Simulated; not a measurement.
# SnO2 with two functionals, Sn → Ir

The reference is SnO2 in the rutile structure (space group P4_2/mnm, No. 136; a = 4.828 Å, c = 3.238 Å).

(Cell as relaxed with PBE.)

Levels (PAW, earlier PAW set): PBE (420 eV, spin-orbit coupling left out); PBEsol (420 eV, scalar-relativistic without spin-orbit coupling).

Each level relaxes its own structure.

```csv
base,PBE,PBEsol
volume per atom,12.58 Å³,12.17 Å³
lattice parameter a,4.828 Å,4.769 Å
band gap,0.68 eV,0.92 eV
```

Modification: every Sn is replaced by Ir, then cell and atoms are relaxed.

```
quantity              PBE  PBEsol
---------------  --------  ------
volume per atom  10.87 Å³       …
c/a ratio           0.702       …
```

**Question.** What does PBEsol give?

**Answer.** 
- volume per atom, PBEsol: 10.51 Å³
- c/a ratio, PBEsol: 0.705

PBE's volume per atom lies 0.36 Å³ above PBEsol's (3.4 %); PBE's c/a ratio lies 0.003 below PBEsol's. Neither level is exact; PBEsol is the comparison here, not a measurement.

No phonon test of stability was made. No Hubbard U is applied, and correlation can decide whether such a compound is a metal. All final runs are without spin polarisation.
